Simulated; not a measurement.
Take MoTe₂ in the 2H-MoS2 type structure (space group P6_3/mmc, No. 194; a = 3.542 Å, c = 14.182 Å; layered, stacked along the Cartesian z axis) as the base.

Structures relaxed with r2SCAN+rVV10, no spin-orbit coupling.

Base:

Simulated powder pattern, Cu Kα, λ = 1.54184 Å (kinematic, ideal powder, no thermal factors, no anomalous dispersion; the 8 strongest lines at most, above 2 %, up to 2θ = 90°):

| 2θ (°) | I/Imax (%) | hkl |
|---|---|---|
| 12.48 | 31 | (002) |
| 25.12 | 15 | (004) |
| 29.11 | 42 | (100) |
| 34.87 | 100 | (103) |
| 43.45 | 48 | (105) |
| 51.61 | 33 | (110) |
| 63.80 | 17 | (203) |
| 75.95 | 21 | (118) |

It is then changed as follows: Pb replaces 25.0 % of the Te, ordered in a cell of 6 atoms (starting symmetry P3m1) and fully relaxed.

Starting cell:

```
CELL_PARAMETERS angstrom
     -1.76483    -3.05678     0.00000
     -1.76483     3.05678     0.00000
      0.00000     0.00000   -14.13199
ATOMIC_POSITIONS crystal
  Mo 0.66667 0.33333 0.25000
  Mo 0.33333 0.66667 0.75000
  Te 0.66667 0.33333 0.87653
  Te 0.33333 0.66667 0.37653
  Pb 0.33333 0.66667 0.12347
  Te 0.66667 0.33333 0.62347
```

Predict the new powder pattern.


Simulated powder pattern, Cu Kα, λ = 1.54184 Å (kinematic, ideal powder, no thermal factors, no anomalous dispersion; the 8 strongest lines at most, above 2 %, up to 2θ = 90°):

```csv
2θ (°),d (Å),I/Imax (%),hkl
24.40,3.648,17,(004)
29.85,2.993,36,(100)
30.48,2.932,14,(101)
35.20,2.549,100,(103)
43.30,2.090,27,(105)
52.98,1.728,28,(110)
65.22,1.431,16,(023)
88.78,1.102,15,(213)
```

The indices refer to each structure's own conventional cell; one index is shown for lines that coincide. The space group is now P3m1 (No. 156).

Each cell is one ordered arrangement of few atoms, which overstates ordering effects compared with a random alloy. Whether these cells are dynamically stable was not tested. The final runs are not spin-polarised.
